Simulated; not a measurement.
Step 3 of the relaxation of N interstitial started as a split pair with N in wurtzite AlN, charge 0: positions (Å) and forces (eV/Å). Method: PBE, PAW (plane waves to 420 eV). Γ-point k-points, spin-polarised from a moment of 1 μB. The relaxation began from host sites, with small random moves. Other starts of this defect can end lower.

```
193
Lattice="12.5210 0.0000 0.0000 0.0000 10.8435 0.0000 0.0000 0.0000 15.0545" Properties=species:S:1:pos:R:3:forces:R:3 pbc="T T T"
Al    -0.0143     1.8475     5.0108    0.2242    0.0762   -0.7349
Al    -0.0296     3.9378     2.5918    0.7737    9.3499    2.9122
Al     1.6594     0.7224     2.4834    0.2977    0.4504    0.0201
Al     1.5937     4.5664     5.0384   -0.1372   -0.0801   -0.0037
N      0.0063     3.7080     4.5298   -0.0895    0.2228   -0.2100
N      1.5559     0.9009     4.3684    0.0788    0.0350    0.3328
N      1.6005     4.6528     1.9212    0.1660   -0.1673   -0.1304
Al     0.0019     1.8099    10.0208    0.0077   -0.0145   -0.0290
Al     0.0065     3.6283     7.5132   -0.0810    0.0106   -0.1493
Al     1.5632     0.9117     7.5126    0.0273    0.0226    0.0049
Al     1.5688     4.5160    10.0252   -0.0090    0.0358   -0.0519
N      0.0015     1.8148     6.9109    0.0160   -0.0004    0.2007
N      0.0040     3.6138     9.4273   -0.0364    0.0271    0.0516
N      1.5685     0.9055     9.4288   -0.0309   -0.0007   -0.0378
N      1.5770     4.5352     6.9456    0.1392    0.0433    0.0309
Al     0.0280     1.7294    14.9104   -0.1911   -0.1902    0.0283
Al     0.0037     3.6050    12.5317    0.0264    0.0414    0.0969
Al     1.5917     0.8891    12.4992    0.0037   -0.0416   -0.1232
Al     1.5647     4.5343    15.0566   -0.0506   -0.2769    0.2654
N      0.0057     1.7955    11.9368    0.0091   -0.0177    0.0576
N      0.0081     3.5695    14.4685   -0.1031    0.2660   -0.0506
N      1.6128     0.8704    14.3865    0.0454   -0.1620    0.2533
N      1.5660     4.5115    11.9382    0.0261   -0.0704    0.0247
Al     0.0029     7.2595     5.0225   -0.0431   -0.1689   -0.0235
Al    -0.0002     9.0299     2.4874   -0.1559   -0.2587    0.1456
Al     1.5986     6.4112     2.5127    0.0199   -0.1243   -0.0836
Al     1.5701     9.9432     5.0122   -0.0688    0.0904   -0.0545
N      0.0013     7.2353     1.8957    0.0033    0.0940    0.1465
N      0.0013     9.0542     4.4168   -0.0033   -0.0198   -0.1091
N      1.5759     6.3724     4.4281    0.0068    0.0143    0.0296
N      1.6142     9.7861     1.8812    0.0969    0.5222   -0.0891
Al     0.0026     7.2312    10.0237   -0.0064   -0.0164    0.0223
Al     0.0015     9.0478     7.5143   -0.0434   -0.0511    0.0324
Al     1.5687     6.3405     7.5251    0.0301   -0.0654    0.0734
Al     1.5690     9.9385    10.0153   -0.0099   -0.0470   -0.0346
N      0.0012     7.2368     6.9343   -0.0087    0.0620   -0.0236
N      0.0011     9.0381     9.4251    0.0405    0.0102   -0.0109
N      1.5677     6.3286     9.4387   -0.0084    0.0047   -0.0368
N      1.5670     9.9485     6.9236    0.0516   -0.0259   -0.0257
Al     0.0032     7.2266    15.0404   -0.0606   -0.0886   -0.0476
Al     0.0052     9.0283    12.5226   -0.0666    0.0229   -0.0481
Al     1.5690     6.3183    12.5268   -0.0356    0.0391   -0.0322
Al     1.5750     9.8902    15.0130    0.2615    0.2591    0.0670
N     -0.0001     7.2230    11.9355    0.0787    0.0253   -0.0275
N      0.0023     9.0343    14.4366   -0.1228   -0.1295   -0.0693
N      1.5618     6.3171    14.4353    0.0654    0.2456   -0.0287
N      1.5707     9.9223    11.9210    0.0347    0.0300    0.0313
Al     3.1265     1.8144     4.9980   -0.1541   -0.0256   -0.1407
Al     3.1099     3.6282     2.5007   -0.3578   -0.0056   -0.1879
Al     4.7033     0.9039     2.4860   -0.0312    0.0460   -0.0077
Al     4.6981     4.5163     5.0003   -0.0413   -0.0334    0.0232
N      3.1153     1.7990     1.8746   -0.0501   -0.1627    0.4647
N      3.1220     3.6212     4.4033    0.1102    0.0405    0.2241
N      4.6936     0.9111     4.4023   -0.0058   -0.0351   -0.0071
N      4.6962     4.4967     1.9022    0.0250    0.0532    0.0058
Al     3.1354     1.8097    10.0123    0.0627    0.0096    0.0226
Al     3.1380     3.6176     7.5162   -0.0756    0.0520    0.0378
Al     4.6992     0.9088     7.5102   -0.0559    0.0034   -0.0464
Al     4.6993     4.5157    10.0215   -0.0388   -0.0111    0.0224
N      3.1275     1.8130     6.9107    0.0190   -0.0541    0.0428
N      3.1327     3.6154     9.4283    0.0433   -0.0110   -0.0161
N      4.7002     0.9042     9.4189   -0.0308   -0.0109    0.0318
N      4.6965     4.5188     6.9175    0.0357    0.0134   -0.0284
Al     3.1505     1.7942    15.0478   -0.2547    0.0917   -0.5034
Al     3.1350     3.6060    12.5369   -0.0696    0.0531   -0.0389
Al     4.7024     0.8997    12.5212   -0.0238   -0.0218    0.0628
Al     4.6940     4.5054    15.0420    0.0282    0.0268   -0.0051
N      3.1460     1.8070    11.9203   -0.0321   -0.0091    0.0042
N      3.1241     3.6115    14.4512    0.0504   -0.0887    0.0631
N      4.7032     0.8930    14.4400    0.0760    0.0041   -0.0146
N      4.6963     4.5108    11.9360    0.0366   -0.0258   -0.0148
Al     3.1461     7.2441     5.0241    0.0078   -0.0307   -0.0452
Al     3.1867     8.9921     2.5069   -0.0200   -0.0417   -0.1038
Al     4.7096     6.3047     2.4980   -0.0792   -0.0614   -0.0579
Al     4.7017     9.9478     5.0071    0.0066    0.0372   -0.0049
N      3.1801     7.2217     1.8855    0.0134    0.1065    0.1187
N      3.1440     9.0443     4.4180   -0.0015   -0.0078    0.0110
N      4.6990     6.3223     4.4131   -0.0256    0.0678    0.0286
N      4.7075     9.9409     1.8937   -0.0235    0.0077    0.0598
Al     3.1347     7.2283    10.0217    0.0126   -0.0368   -0.0299
Al     3.1357     9.0440     7.5190    0.0057    0.0034   -0.0656
Al     4.6994     6.3245     7.5172   -0.0192    0.0050   -0.0311
Al     4.6996     9.9391    10.0158   -0.0026    0.0413    0.0199
N      3.1369     7.2370     6.9306    0.0165    0.0164    0.0141
N      3.1359     9.0361     9.4247   -0.0231    0.0191    0.0447
N      4.6987     6.3219     9.4253    0.0055    0.0212    0.0525
N      4.6986     9.9469     6.9179    0.0092   -0.0236    0.0193
Al     3.1432     7.2139    15.0311   -0.0265   -0.0624   -0.0073
Al     3.1412     9.0245    12.5185   -0.0064   -0.0087   -0.0312
Al     4.7003     6.3149    12.5250   -0.0049    0.0144    0.0536
Al     4.7022     9.9297    15.0340   -0.0076   -0.0411   -0.0657
N      3.1372     7.2173    11.9294   -0.0143    0.0203    0.0385
N      3.1529     9.0102    14.4237   -0.0909    0.0846    0.0312
N      4.7046     6.3095    14.4405   -0.0715   -0.0317   -0.0420
N      4.7007     9.9372    11.9286    0.0035   -0.0176   -0.0098
Al     6.2602     1.8094     5.0000    0.0185    0.0237    0.0044
Al     6.2580     3.6045     2.4904    0.0414   -0.0184    0.0526
Al     7.8221     0.9007     2.4896   -0.0163    0.0245   -0.0372
Al     7.8237     4.5164     5.0039    0.0181   -0.0393   -0.0147
N      6.2605     1.8040     1.8930   -0.0046   -0.0372    0.0263
N      6.2601     3.6137     4.4108    0.0060   -0.0081   -0.0587
N      7.8259     0.9078     4.4050   -0.0008    0.0003    0.0297
N      7.8240     4.4979     1.9032   -0.2146    0.0602   -0.0930
Al     6.2627     1.8078    10.0164    0.0003   -0.0063    0.0364
Al     6.2625     3.6179     7.5092   -0.0389   -0.0573    0.0230
Al     7.8275     0.9080     7.5091   -0.0111    0.0362    0.0188
Al     7.8259     4.5150    10.0228    0.0012    0.0045    0.0088
N      6.2603     1.8080     6.9133    0.0334    0.0382    0.0183
N      6.2619     3.6134     9.4259    0.0015    0.0067   -0.0355
N      7.8274     0.9060     9.4237   -0.0131   -0.0404   -0.0258
N      7.8226     4.5183     6.9184    0.0447    0.0287    0.0101
Al     6.2637     1.7989    15.0346    0.0236    0.0076   -0.0388
Al     6.2639     3.6101    12.5284   -0.0419   -0.0322    0.0199
Al     7.8270     0.8975    12.5247   -0.0088    0.0142    0.0065
Al     7.8244     4.5053    15.0371    0.0622    0.0279    0.0724
N      6.2628     1.8021    11.9323    0.0454    0.0235   -0.0175
N      6.2627     3.6071    14.4443   -0.0505   -0.0728   -0.0340
N      7.8298     0.8952    14.4397   -0.2372   -0.0883   -0.0566
N      7.8267     4.5085    11.9350    0.0253    0.0457    0.0186
Al     6.2601     7.2313     5.0079   -0.0012   -0.0716   -0.0147
Al     6.2611     9.0270     2.4955   -0.0213   -0.0064   -0.0666
Al     7.8062     6.3015     2.4990    0.1043    0.0169   -0.0680
Al     7.8193     9.9482     5.0080   -0.0331    0.0027    0.0138
N      6.2573     7.2172     1.8984    0.0177    0.0294    0.0253
N      6.2584     9.0347     4.4089    0.0278    0.0588    0.0336
N      7.8212     6.3227     4.4138   -0.0088    0.0408    0.0284
N      7.8065     9.9389     1.8938    0.0634   -0.0040    0.0521
Al     6.2634     7.2267    10.0196   -0.0419    0.0003    0.0197
Al     6.2622     9.0393     7.5139   -0.0327   -0.0206   -0.0060
Al     7.8224     6.3246     7.5180    0.0084   -0.0070   -0.0155
Al     7.8231     9.9414    10.0199    0.0323   -0.0067   -0.0452
N      6.2605     7.2303     6.9192    0.0088    0.0371    0.0293
N      6.2610     9.0349     9.4256    0.0250   -0.0121   -0.0088
N      7.8231     6.3220     9.4283    0.0519    0.0110    0.0083
N      7.8232     9.9462     6.9229   -0.0113   -0.0145   -0.0526
Al     6.2584     7.2150    15.0358    0.0699    0.0021    0.0181
Al     6.2619     9.0295    12.5269    0.0083   -0.0228   -0.0311
Al     7.8255     6.3178    12.5286   -0.0154   -0.0371   -0.0269
Al     7.8204     9.9277    15.0331    0.0716    0.0236   -0.0052
N      6.2618     7.2214    11.9326    0.0121    0.0356   -0.0092
N      6.2652     9.0214    14.4389   -0.0712    0.0359    0.0233
N      7.8211     6.3084    14.4382   -0.0112    0.0272    0.0189
N      7.8240     9.9362    11.9290    0.0002   -0.0102    0.0196
Al     9.3952     1.8136     4.9997    0.1049    0.0264   -0.1466
Al     9.3977     3.6312     2.4901    0.4913   -0.3166    0.0673
Al    10.8904     0.7575     2.4886   -0.4951    0.4147    0.3690
Al    10.9217     4.5676     5.0432    0.2731   -0.1669   -0.0456
N      9.3946     1.7888     1.8898    0.0501   -0.0155    0.0718
N      9.3976     3.6241     4.4095   -0.1194    0.0260    0.0896
N     10.9697     0.9113     4.3971   -0.2824   -0.3446    0.0724
N     10.8934     4.6524     1.9102   -0.0504    0.2261   -0.2453
Al     9.3892     1.8064    10.0195    0.0040    0.0643   -0.0370
Al     9.3870     3.6158     7.5182    0.0057    0.0605    0.0487
Al    10.9607     0.9105     7.5146   -0.0687    0.0228   -0.0848
Al    10.9564     4.5184    10.0257    0.0253   -0.0572   -0.0364
N      9.3923     1.8135     6.9131    0.0340   -0.0589    0.0598
N      9.3897     3.6162     9.4319    0.0149   -0.0497   -0.0112
N     10.9580     0.9072     9.4247    0.0115   -0.0400    0.0646
N     10.9451     4.5350     6.9495   -0.0483    0.0042    0.0103
Al     9.3736     1.7896    15.0380    0.4074    0.1333   -0.0665
Al     9.3919     3.6083    12.5352    0.0312   -0.0145   -0.0487
Al    10.9483     0.8882    12.5029   -0.0730   -0.0154    0.0634
Al    10.9509     4.5372    15.0398    0.1492   -0.3316    0.3553
N      9.3878     1.8031    11.9266    0.0191    0.0089    0.0244
N      9.3978     3.6072    14.4476   -0.0766   -0.0450    0.0499
N     10.9274     0.8645    14.4107    0.1366    0.1676    0.0454
N     10.9616     4.5092    11.9423   -0.0258    0.0117   -0.0044
Al     9.3729     7.2403     5.0235   -0.0091    0.0315   -0.0008
Al     9.3387     8.9981     2.5050   -0.1475   -0.0413   -0.0374
Al    10.9225     6.4330     2.5149   -0.1017   -0.4640   -0.1953
Al    10.9484     9.9369     5.0094    0.0938    0.2371   -0.0069
N      9.3332     7.2232     1.8850    0.0372    0.1175    0.1381
N      9.3747     9.0423     4.4232   -0.0111   -0.0410   -0.0484
N     10.9433     6.3705     4.4291    0.0740    0.0558    0.0071
N     10.8948     9.7959     1.8941    0.0947    0.4473   -0.1536
Al     9.3899     7.2294    10.0205   -0.0312   -0.0644    0.0167
Al     9.3855     9.0426     7.5153    0.0395    0.0132    0.0331
Al    10.9555     6.3380     7.5281   -0.0481   -0.0092    0.0475
Al    10.9579     9.9357    10.0129   -0.0283    0.0345    0.0118
N      9.3844     7.2363     6.9329    0.0084   -0.0348   -0.0076
N      9.3899     9.0346     9.4283   -0.0284    0.0568   -0.0148
N     10.9570     6.3258     9.4412    0.0129    0.0653   -0.0485
N     10.9535     9.9467     6.9242   -0.0092   -0.0497   -0.0105
Al     9.3780     7.2180    15.0302    0.0416   -0.0333    0.0158
Al     9.3890     9.0289    12.5145   -0.0580   -0.0534    0.0658
Al    10.9586     6.3243    12.5239   -0.0307   -0.0452    0.0291
Al    10.9325     9.9018    15.0191    0.1147    0.0590    0.2499
N      9.3881     7.2180    11.9319    0.0084    0.0486   -0.0123
N      9.3789     9.0197    14.4271   -0.1259   -0.0590   -0.0961
N     10.9576     6.3229    14.4355    0.0089    0.2198   -0.0834
N     10.9538     9.9259    11.9245    0.0859   -0.0068   -0.0481
N     -0.1039     2.4836     2.2026   -0.9261  -11.0502   -2.6565
N     -0.0007     1.1881     1.7438    0.3817    0.8413   -0.2876
```

The cell's energy here lies 1.75 eV above the relaxed end, reached after 13 steps.
